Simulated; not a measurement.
Subject: the energy change from cell B to cell A (H taken out, in a slab cell with nine atoms a plane). Reaction: cell B + H (atom) → cell A + H2 (gas). Negative: the products are lower in energy.

Cell A: a slab of C (diamond, Fd-3m) cut along (111), 73 atoms, hexagonal cell of 7.58 Å (49.7 Å²), symmetry P3m1 within 0.02 Å, 8.5 Å thick under 16 Å of vacuum, in-plane vectors held at the crystal's; planes from bottom to top: H9 | C9 × 6 | CH8 | C, its two faces unlike (dipole correction applied); added, foreign or displaced atoms, above the top plane and below the bottom plane and within the planes: nine times H bound to 1 C at 1.11 Å; eight times H bound to 1 C at 1.10 Å; C bound to 1 C at 1.23 Å; spin state with PBE: net moment 0.6 μB a cell, k-point mesh 4×4×1.
```yaml
crystal:
  lattice:
    - [7.57646, 0.00000, 0.00000]
    - [3.78823, 6.56141, 0.00000]
    - [0.00000, 0.00000, 24.51459]
  atoms:
    - { symbol: C, position: [0.00000, 0.00000, 0.37198] }
    - { symbol: C, position: [0.11108, 0.11108, 0.39197] }
    - { symbol: C, position: [0.00001, 0.33327, 0.37195] }
    - { symbol: C, position: [0.11113, 0.44444, 0.39189] }
    - { symbol: C, position: [0.00001, 0.66671, 0.37195] }
    - { symbol: C, position: [0.11108, 0.77783, 0.39197] }
    - { symbol: C, position: [0.33327, 0.00001, 0.37195] }
    - { symbol: C, position: [0.44444, 0.11113, 0.39189] }
    - { symbol: C, position: [0.33333, 0.33333, 0.37189] }
    - { symbol: C, position: [0.44444, 0.44444, 0.39189] }
    - { symbol: C, position: [0.33327, 0.66671, 0.37195] }
    - { symbol: C, position: [0.44428, 0.77786, 0.39196] }
    - { symbol: C, position: [0.66671, 0.00001, 0.37195] }
    - { symbol: C, position: [0.77783, 0.11108, 0.39197] }
    - { symbol: C, position: [0.66671, 0.33327, 0.37195] }
    - { symbol: C, position: [0.77786, 0.44428, 0.39196] }
    - { symbol: C, position: [0.66667, 0.66667, 0.37203] }
    - { symbol: C, position: [0.77786, 0.77786, 0.39196] }
    - { symbol: C, position: [0.11109, 0.11109, 0.45525] }
    - { symbol: C, position: [0.22224, 0.22224, 0.47637] }
    - { symbol: C, position: [0.11113, 0.44444, 0.45512] }
    - { symbol: C, position: [0.22224, 0.55552, 0.47637] }
    - { symbol: C, position: [0.11109, 0.77783, 0.45525] }
    - { symbol: C, position: [0.22163, 0.88919, 0.47657] }
    - { symbol: C, position: [0.44444, 0.11113, 0.45512] }
    - { symbol: C, position: [0.55552, 0.22224, 0.47637] }
    - { symbol: C, position: [0.44444, 0.44444, 0.45512] }
    - { symbol: C, position: [0.55558, 0.55558, 0.47631] }
    - { symbol: C, position: [0.44437, 0.77781, 0.45520] }
    - { symbol: C, position: [0.55558, 0.88883, 0.47631] }
    - { symbol: C, position: [0.77783, 0.11109, 0.45525] }
    - { symbol: C, position: [0.88919, 0.22163, 0.47657] }
    - { symbol: C, position: [0.77781, 0.44437, 0.45520] }
    - { symbol: C, position: [0.88883, 0.55558, 0.47631] }
    - { symbol: C, position: [0.77781, 0.77781, 0.45520] }
    - { symbol: C, position: [0.88919, 0.88919, 0.47657] }
    - { symbol: C, position: [0.22221, 0.22221, 0.53947] }
    - { symbol: C, position: [0.00000, 0.00000, 0.56197] }
    - { symbol: C, position: [0.22221, 0.55559, 0.53947] }
    - { symbol: C, position: [0.99981, 0.33393, 0.55966] }
    - { symbol: C, position: [0.22321, 0.88840, 0.53968] }
    - { symbol: C, position: [0.99981, 0.66627, 0.55966] }
    - { symbol: C, position: [0.55559, 0.22221, 0.53947] }
    - { symbol: C, position: [0.33393, 0.99981, 0.55966] }
    - { symbol: C, position: [0.55555, 0.55555, 0.53937] }
    - { symbol: C, position: [0.33333, 0.33333, 0.55963] }
    - { symbol: C, position: [0.55555, 0.88890, 0.53937] }
    - { symbol: C, position: [0.33393, 0.66627, 0.55966] }
    - { symbol: C, position: [0.88840, 0.22321, 0.53968] }
    - { symbol: C, position: [0.66627, 0.99981, 0.55966] }
    - { symbol: C, position: [0.88890, 0.55555, 0.53937] }
    - { symbol: C, position: [0.66627, 0.33393, 0.55966] }
    - { symbol: C, position: [0.88840, 0.88840, 0.53968] }
    - { symbol: C, position: [0.66667, 0.66667, 0.55957] }
    - { symbol: H, position: [0.00000, 0.00000, 0.32673] }
    - { symbol: H, position: [0.99999, 0.33313, 0.32670] }
    - { symbol: H, position: [0.99999, 0.66688, 0.32670] }
    - { symbol: H, position: [0.33313, 0.99999, 0.32670] }
    - { symbol: H, position: [0.33333, 0.33333, 0.32664] }
    - { symbol: H, position: [0.33313, 0.66688, 0.32670] }
    - { symbol: H, position: [0.66688, 0.99999, 0.32670] }
    - { symbol: H, position: [0.66688, 0.33313, 0.32670] }
    - { symbol: H, position: [0.66667, 0.66667, 0.32678] }
    - { symbol: H, position: [0.99942, 0.33263, 0.60466] }
    - { symbol: H, position: [0.99942, 0.66796, 0.60466] }
    - { symbol: H, position: [0.33263, 0.99942, 0.60466] }
    - { symbol: H, position: [0.33333, 0.33333, 0.60469] }
    - { symbol: H, position: [0.33263, 0.66796, 0.60466] }
    - { symbol: H, position: [0.66796, 0.99942, 0.60466] }
    - { symbol: H, position: [0.66796, 0.33263, 0.60466] }
    - { symbol: H, position: [0.66667, 0.66667, 0.60462] }
    - { symbol: C, position: [0.00000, 0.00000, 0.62166] }
    - { symbol: C, position: [0.00000, 0.00000, 0.67200] }
```

Cell B: a slab of C (diamond, Fd-3m) cut along (111), 74 atoms, hexagonal cell of 7.58 Å (49.7 Å²), symmetry P3m1 within 0.02 Å, 9.5 Å thick under 16 Å of vacuum, in-plane vectors held at the crystal's; planes from bottom to top: H9 | C9 × 6 | CH8 | C | H; added, foreign or displaced atoms, above the top plane and below the bottom plane and within the planes: 17 times H bound to 1 C at 1.11 Å; CH bound through C to 1 C at 1.21 Å; spin state with PBE: run without spin, k-point mesh 4×4×1.
```yaml
crystal:
  lattice:
    - [7.57646, 0.00000, 0.00000]
    - [3.78823, 6.56141, 0.00000]
    - [0.00000, 0.00000, 25.54591]
  atoms:
    - { symbol: C, position: [0.00000, 0.00000, 0.35710] }
    - { symbol: C, position: [0.11107, 0.11107, 0.37620] }
    - { symbol: C, position: [0.00001, 0.33325, 0.35707] }
    - { symbol: C, position: [0.11114, 0.44443, 0.37609] }
    - { symbol: C, position: [0.00001, 0.66673, 0.35707] }
    - { symbol: C, position: [0.11107, 0.77787, 0.37620] }
    - { symbol: C, position: [0.33325, 0.00001, 0.35707] }
    - { symbol: C, position: [0.44443, 0.11114, 0.37609] }
    - { symbol: C, position: [0.33333, 0.33333, 0.35698] }
    - { symbol: C, position: [0.44443, 0.44443, 0.37609] }
    - { symbol: C, position: [0.33325, 0.66673, 0.35707] }
    - { symbol: C, position: [0.44423, 0.77789, 0.37618] }
    - { symbol: C, position: [0.66673, 0.00001, 0.35707] }
    - { symbol: C, position: [0.77787, 0.11107, 0.37620] }
    - { symbol: C, position: [0.66673, 0.33325, 0.35707] }
    - { symbol: C, position: [0.77789, 0.44423, 0.37618] }
    - { symbol: C, position: [0.66667, 0.66667, 0.35717] }
    - { symbol: C, position: [0.77789, 0.77789, 0.37618] }
    - { symbol: C, position: [0.11109, 0.11109, 0.43703] }
    - { symbol: C, position: [0.22226, 0.22226, 0.45700] }
    - { symbol: C, position: [0.11113, 0.44443, 0.43686] }
    - { symbol: C, position: [0.22226, 0.55547, 0.45700] }
    - { symbol: C, position: [0.11109, 0.77781, 0.43703] }
    - { symbol: C, position: [0.22167, 0.88917, 0.45724] }
    - { symbol: C, position: [0.44443, 0.11113, 0.43686] }
    - { symbol: C, position: [0.55547, 0.22226, 0.45700] }
    - { symbol: C, position: [0.44443, 0.44443, 0.43686] }
    - { symbol: C, position: [0.55556, 0.55556, 0.45695] }
    - { symbol: C, position: [0.44433, 0.77783, 0.43698] }
    - { symbol: C, position: [0.55556, 0.88889, 0.45695] }
    - { symbol: C, position: [0.77781, 0.11109, 0.43703] }
    - { symbol: C, position: [0.88917, 0.22167, 0.45724] }
    - { symbol: C, position: [0.77783, 0.44433, 0.43698] }
    - { symbol: C, position: [0.88889, 0.55556, 0.45695] }
    - { symbol: C, position: [0.77783, 0.77783, 0.43698] }
    - { symbol: C, position: [0.88917, 0.88917, 0.45724] }
    - { symbol: C, position: [0.22230, 0.22230, 0.51773] }
    - { symbol: C, position: [0.00000, 0.00000, 0.53875] }
    - { symbol: C, position: [0.22230, 0.55540, 0.51773] }
    - { symbol: C, position: [0.99999, 0.33420, 0.53690] }
    - { symbol: C, position: [0.22372, 0.88814, 0.51810] }
    - { symbol: C, position: [0.99999, 0.66581, 0.53690] }
    - { symbol: C, position: [0.55540, 0.22230, 0.51773] }
    - { symbol: C, position: [0.33420, 0.99999, 0.53690] }
    - { symbol: C, position: [0.55560, 0.55560, 0.51759] }
    - { symbol: C, position: [0.33333, 0.33333, 0.53685] }
    - { symbol: C, position: [0.55560, 0.88879, 0.51759] }
    - { symbol: C, position: [0.33420, 0.66581, 0.53690] }
    - { symbol: C, position: [0.88814, 0.22372, 0.51810] }
    - { symbol: C, position: [0.66581, 0.99999, 0.53690] }
    - { symbol: C, position: [0.88879, 0.55560, 0.51759] }
    - { symbol: C, position: [0.66581, 0.33420, 0.53690] }
    - { symbol: C, position: [0.88814, 0.88814, 0.51810] }
    - { symbol: C, position: [0.66667, 0.66667, 0.53673] }
    - { symbol: H, position: [0.00000, 0.00000, 0.31368] }
    - { symbol: H, position: [0.99997, 0.33302, 0.31365] }
    - { symbol: H, position: [0.99997, 0.66701, 0.31365] }
    - { symbol: H, position: [0.33302, 0.99997, 0.31365] }
    - { symbol: H, position: [0.33333, 0.33333, 0.31356] }
    - { symbol: H, position: [0.33302, 0.66701, 0.31365] }
    - { symbol: H, position: [0.66701, 0.99997, 0.31365] }
    - { symbol: H, position: [0.66701, 0.33302, 0.31365] }
    - { symbol: H, position: [0.66667, 0.66667, 0.31376] }
    - { symbol: H, position: [0.99978, 0.33539, 0.58018] }
    - { symbol: H, position: [0.99978, 0.66482, 0.58018] }
    - { symbol: H, position: [0.33539, 0.99978, 0.58018] }
    - { symbol: H, position: [0.33333, 0.33333, 0.58023] }
    - { symbol: H, position: [0.33539, 0.66482, 0.58018] }
    - { symbol: H, position: [0.66482, 0.99978, 0.58018] }
    - { symbol: H, position: [0.66482, 0.33539, 0.58018] }
    - { symbol: H, position: [0.66667, 0.66667, 0.58011] }
    - { symbol: C, position: [0.00000, 0.00000, 0.59622] }
    - { symbol: C, position: [0.00000, 0.00000, 0.64369] }
    - { symbol: H, position: [0.00000, 0.00000, 0.68556] }
```

Reference: an isolated H2 molecule (singlet) in a box of 11 × 11 × 13 Å.

Reference: an isolated H atom (doublet) in a box of 11 × 11 × 12 Å.

Computed with an electronic-structure code (plane waves, PAW), the program's default PAW set, cutoff 420 eV. The structures are at rest with PBE, within the held lattices; other levels are single points on them. HSE06 runs on coarser k-point meshes, mended by the PBE difference between the two meshes. Some cells are metallic or hold partly filled levels, where a hybrid on a coarse mesh is less sure. Neutral cells; Fermi-Dirac smearing of at most 0.05 eV in the solids, energies taken to zero width. The lattices are those relaxed with PBE, so at other levels the solids can be strained, which adds to the spread. Larger cells are relaxed from a start prepared with the learned potential CHGNet, on a coarser mesh till forces fall under 0.03 eV/Å, which some starts already meet. A dispersion term (D3(BJ), or D4 for r2SCAN) was computed beside these levels and is taken off wherever the name lacks it. Static lattices, no vibrational contributions. No structure search was made; lower ones may exist. Spin states are those reached from the starting moments, not proven ground states. No correction for cell size. The state moves with the level: A has a net moment of 0.9 μB with HSE06 and 0.6 μB with PBE. Cell B has symmetry P3m1 within 0.02 Å and got no random move, so less symmetric positions, which may lie lower, weren't tried.

Problem. Give the value at the level PBE.

Solution. 0.98 eV, for cell B + H (atom) → cell A + H2 (gas).

Problem. List the value at the remaining levels and say how far they part.

Solution. 
```tsv
Method	value (eV)	less PBE
HSE06	1.49	0.51
```

The levels shown span 0.51 eV, from PBE (0.98) to HSE06 (1.49).

The program is an electronic-structure code.
